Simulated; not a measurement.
Starting structure for the (103) surface of beta tin in its 1x1 cell, outermost plane spacing 0.26 Å in the ideal cut.

```yaml
crystal:
  lattice:
    - [5.93510, 0.00000, 0.00000]
    - [2.96755, 9.04761, 0.00000]
    - [0.00000, 0.00000, 26.00000]
  atoms:
    - { symbol: Sn, position: [0.49205, 0.01589, 0.31177] }
    - { symbol: Sn, position: [0.32274, 0.35452, 0.32195] }
    - { symbol: Sn, position: [0.81479, 0.37042, 0.35247] }
    - { symbol: Sn, position: [0.64548, 0.70905, 0.36264] }
    - { symbol: Sn, position: [0.13753, 0.72494, 0.39317] }
    - { symbol: Sn, position: [0.96821, 0.06357, 0.40334] }
    - { symbol: Sn, position: [0.46027, 0.07946, 0.43387] }
    - { symbol: Sn, position: [0.29095, 0.41810, 0.44404] }
    - { symbol: Sn, position: [0.78301, 0.43399, 0.47456] }
    - { symbol: Sn, position: [0.61369, 0.77262, 0.48474] }
    - { symbol: Sn, position: [0.10574, 0.78851, 0.51526] }
    - { symbol: Sn, position: [0.93643, 0.12714, 0.52544] }
    - { symbol: Sn, position: [0.42848, 0.14304, 0.55596] }
    - { symbol: Sn, position: [0.25917, 0.48167, 0.56613] }
    - { symbol: Sn, position: [0.75122, 0.49756, 0.59666] }
    - { symbol: Sn, position: [0.58190, 0.83619, 0.60683] }
    - { symbol: Sn, position: [0.07396, 0.85208, 0.63736] }
    - { symbol: Sn, position: [0.90464, 0.19071, 0.64753] }
    - { symbol: Sn, position: [0.39670, 0.20661, 0.67805] }
    - { symbol: Sn, position: [0.22738, 0.54524, 0.68823] }
```

The numbers are results of PBE (plane waves to 420 eV, PAW), not measurements.

Model: 20-atom slab, 9.8 Å thick at the start (thin: gaps and levels are the slab's own), 7x4x1 mesh, Fermi-Dirac 0.1 eV, dipole correction, all atoms relaxed; held to the part of the start's symmetry that mesh and held atoms allow; no spin, no spin-orbit, no U.

Q: Which atoms move most when this structure relaxes, how far, and what energy is gained?

A: the energy falls by 0.93 eV. Moves over a fifth of the largest (Å, atoms counted from 1):

```tsv
atom	Δx	Δy	Δz
Sn1	-1.22	-0.30	0.18
Sn20	1.22	0.30	-0.18
Sn2	0.26	-0.74	0.25
Sn19	-0.26	0.74	-0.25
Sn3	0.25	0.11	-0.17
Sn18	-0.25	-0.11	0.17
Sn9	-0.01	-0.18	-0.23
Sn12	0.01	0.18	0.23
Sn7	-0.17	-0.19	-0.06
Sn10	0.00	-0.25	0.07
Sn11	0.00	0.25	-0.07
Sn14	0.17	0.19	0.06
```

Path of the relaxation:

| step | E − E_final (eV) | largest force component (eV/Å) |
|---|---|---|
| 1 | 0.931 | 0.589 |
| 3 | 0.592 | 0.196 |
| 5 | 0.477 | 0.124 |
| 7 | 0.337 | 0.092 |
| 10 | 0.064 | 0.094 |
| 12 | 0.025 | 0.061 |
| 14 | 0.001 | 0.020 |
| 16 | 0.000 | 0.003 |
